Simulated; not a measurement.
## Worked example: self-consistent single point of SiO₂ (C222_1, 12 atoms in the cell) in the unnamed code

Computed with PBE0, default PAW files made with PBE (plane waves; the unnamed code).

Input as run:

Unnamed-code input:
```yaml
# SiO2
crystal:
  lattice:
    - [2.48692800, -4.50315000, 0.00000000]
    - [2.48692800, 4.50315000, 0.00000000]
    - [0.00000000, 0.00000000, 8.13569000]
  atoms:
    - { symbol: Si, position: [0.42524000, 0.75950000, 0.56264000] }
    - { symbol: Si, position: [0.57476000, 0.24050000, 0.06264000] }
    - { symbol: Si, position: [0.75950000, 0.42524000, 0.43736000] }
    - { symbol: Si, position: [0.24050000, 0.57476000, 0.93736000] }
    - { symbol: O, position: [0.12525000, 0.64033000, 0.45157000] }
    - { symbol: O, position: [0.87475000, 0.35967000, 0.95157000] }
    - { symbol: O, position: [0.64033000, 0.12525000, 0.54843000] }
    - { symbol: O, position: [0.35967000, 0.87475000, 0.04843000] }
    - { symbol: O, position: [0.67027000, 0.32973000, 0.25000000] }
    - { symbol: O, position: [0.32973000, 0.67027000, 0.75000000] }
    - { symbol: O, position: [0.38920000, 0.38920000, 0.00000000] }
    - { symbol: O, position: [0.61080000, 0.61080000, 0.50000000] }
basis:
  ecutwfc: 420.0 eV
kpoints:
  mp_grid:
    grid: [4, 4, 2]
hamiltonian:
  xc: pbe0
  pseudopotentials:
    kind: paw
scf:
  occupations:
    method: fixed
output:
  forces: true
  eigenvalues: true
  stress: true
```

The program printed (abridged):

```
WARN output.stress: scf.convergence.dr2_threshold = 1e-7 eV (the SCF's general default) is looser than the 1.2e-9 eV advised for a printed stress (1e-10 eV for …
WARN output.stress: scf.exx.energy_threshold = 1e-6 eV is looser than the 1.2e-7 eV advised for a stress under a hybrid functional (1e-8 eV for each atom of …
WARN dft: RAYON_NUM_THREADS=1 ignored (pool sized by the plan → 1); use --threads N
Pseudopotentials: kind: paw
Pseudopotential: Si, paw, valence charge 4
Pseudopotential: O, paw, valence charge 6
davidson cushion auto → on  (no smearing: the cushion is to keep the highest requested band from converging to the state above it …
Crystal: 12 atoms, lattice volume = 182.223 Å³
Basis set: ecut = 420 eV, 3549 PW (Γ), exchange–correlation on 72×72×120 points (8 copies of the dense FFT grid, shifted against one another)
Bands: 44, of which v1, the nominal top of the filled ones, is band 32 counted from 1 (31 counted from 0)
Symmetry: 4 space group operations
Space group: C2221 (ITA 20), of the structure as read, at distance tolerance 5.7e-5 Å
k-points: 14 of 32
PAW frozen core: Si, regenerated for the run's functional, and the local potential with it
PAW frozen core: O, regenerated for the run's functional, and the local potential with it
Initial density: superposition of atomic densities (neutral atoms: chi_scale 0, normalization atom), corrected by the library's trained network
Initial wavefunctions: pseudopotential atomic-orbital guess
Eigensolver: davidson
Functional: x = pbe(κ = 0.804, μ = 0.2195149727645171), c = pbe(β = 0.06672455060314922), warm-up for x = 0.75 pbe(κ = 0.804, μ = 0.2195149727645171) + 0.25 exact, c = pbe(β = 0.06672455060314922)
   [... inner SCF lines left out ...]
SCF 1 stopped early in 3 iterations: F = -7096.106170 eV  dr2 = 5.48e-5
Functional: x = 0.75 pbe(κ = 0.804, μ = 0.2195149727645171) + 0.25 exact, c = pbe(β = 0.06672455060314922)
Exchange kernel: α = 0.2500, full range, Wigner–Seitz truncation, v(0) = 11131.9457 eV·Å³, q-mesh 4×4×2, nearest image of the exchange supercell L = 16.27 Å, …
SCF 2 stopped early in 6 iterations: F = -7099.069923 eV  dr2 = 4.34e-6
hybrid outer 1: dexx = +2.699e-2 eV, tail = 4.55e-5 eV
Exchange kernel: α = 0.2500, full range, Wigner–Seitz truncation, v(0) = 11131.9457 eV·Å³, q-mesh 4×4×2, nearest image of the exchange supercell L = 16.27 Å, …
SCF 3 converged in 5 iterations: F = -7099.070206 eV  dr2 = 2.55e-10
hybrid outer 2: dexx = +8.072e-7 eV, tail = 1.10e-8 eV, Δε = 1.17e-3 eV (about 2.16e-5 eV left of the loop's levels), ΔF = 2.06e-3 eV/Å (tail 2.43e-4)
the search or the solves at the SCF's close seem to have found levels that the self-consistency loop had missed (the run counts 2) …
hybrid SCF converged: 2 outer / 11 inner (+3 warm-up), last move |dexx| = 8.07e-7 eV, tail = 1.10e-8 eV
Stability not checked (fock_operator)
Free energy (F): -7099.070206 eV
Frozen-core exchange: fock
Harris-Foulkes:  -7099.070206 eV  (|F-HF|=1.54e-10)
Internal energy: -7099.070206 eV  (E = F + TS)
E sigma→0 (E₀):  -7099.070206 eV
Fermi energy:    -0.714608 eV
--- Per-component energies (eV) ---
  E_band       = -529.412551
  E_kinetic    = 1626.211958
  E_local      = -4868.740892  (includes V_loc(G=0)·N_el)
  E_nonlocal   = 472.565415
  E_hartree    = 1824.769352
  E_xc         = -632.412033
  E_vxc        = -734.549231  (∫ρ·V_xc dr)
  E_exx        = -211.837781  (= α·E_x^exact, valence–valence)
  E_paw        = -3304.971017  (= ΣΔE_a)
  E_vpaw       = -250.783176  (= ΣTr[D̂ρ^β])
  E_aug_tail   = 0.020891  (compensation charges beyond the density's cutoff)
  E_ewald      = -2004.247141
  E_core_change = -0.428958  (= ΣΔE_core)
  E_smearing   = -0.000000  (= −TS)
  E_closure    = 0.000000  (closes the sum)
  Σ components = -7099.070206   (vs F -7099.070206, Δ=0.00e0)
--- Forces (eV/Å), atoms counted from 1 ---
  atom   1  Si    -0.01340739     0.03584877    -0.02035680
  atom   2  Si     0.01340739    -0.03584877    -0.02035680
  atom   3  Si    -0.01340739    -0.03584877     0.02035680
  atom   4  Si     0.01340739     0.03584877     0.02035680
  atom   5  O      0.07039624     0.00197628    -0.14229093
  atom   6  O     -0.07039624    -0.00197628    -0.14229093
  atom   7  O      0.07039624    -0.00197628     0.14229093
  atom   8  O     -0.07039624     0.00197628     0.14229093
  atom   9  O      0.00000000    -0.00833747     0.00000000
  atom  10  O      0.00000000     0.00833747     0.00000000
  atom  11  O     -0.02769937     0.00000000     0.00000000
  atom  12  O      0.02769937    -0.00000000     0.00000000
  max |Σ_I F_I| component: 4.51e-17 eV/Å
--- Stress (GPa, compression-positive) ---
        3.033234       0.000000      -0.000000
        0.000000       3.286212       0.000000
       -0.000000       0.000000       3.224297
  P = ⅓ Tr σ = 3.1812 GPa (31.812 kbar)
  The stress holds the Pulay correction. Without it, at fixed plane waves, as pw.x and ABINIT print it: P = 2.8233 GPa
--- Band table (eV; the first three rows and the last of 14) ---
  k-point 0: bands = ["-21.8702", "-21.3920", "-20.3776", "-19.6787", "-19.6463", "-19.6433", "-19.6190", "-19.6098", "-11.1288", "-9.8907", "-7.6577", "-6.9877", "-6.8217", "-6.7652", "-6.5526", "-6.4480", "-4.0294", "-3.6251", "-3.5449", [...]
  k-point 1: bands = ["-21.6787", "-21.6787", "-19.9732", "-19.9732", "-19.6568", "-19.6568", "-19.6138", "-19.6138", "-10.5857", "-10.5857", "-7.2571", "-7.2571", "-6.7046", "-6.7046", "-6.6000", "-6.6000", "-3.6019", "-3.6019", "-3.5261", [...]
  k-point 2: bands = ["-21.6972", "-21.2094", "-20.5728", "-19.9110", "-19.6874", "-19.6626", "-19.6497", "-19.6424", "-10.6813", "-9.4407", "-8.1478", "-7.0905", "-6.7729", "-6.6441", "-6.3741", "-6.2703", "-4.1270", "-3.7181", "-3.6716", [...]
  k-point 13: bands = ["-21.2774", "-21.2774", "-20.5247", "-20.5247", "-19.6821", "-19.6821", "-19.6216", "-19.6216", "-9.5151", "-9.5151", "-7.9444", "-7.9444", "-6.5588", "-6.5588", "-6.3528", "-6.3528", "-3.9495", "-3.9495", "-3.6257", [...]
```

The run converged, with 14 iterations in all over 3 SCF loops.

The starting cell comes from a database of computed structures (which also holds hypothetical and non-ambient phases and stackings), without a prior relaxation at this level. Its lattice was rescaled by a random factor within 2.5 % of one. With a pressure of about 3 GPa the cell is away from its equilibrium volume at this level. The unnamed code's pressure includes its estimate of the finite-basis (Pulay) stress.

Cost on one core of a shared machine: roughly 3 min.
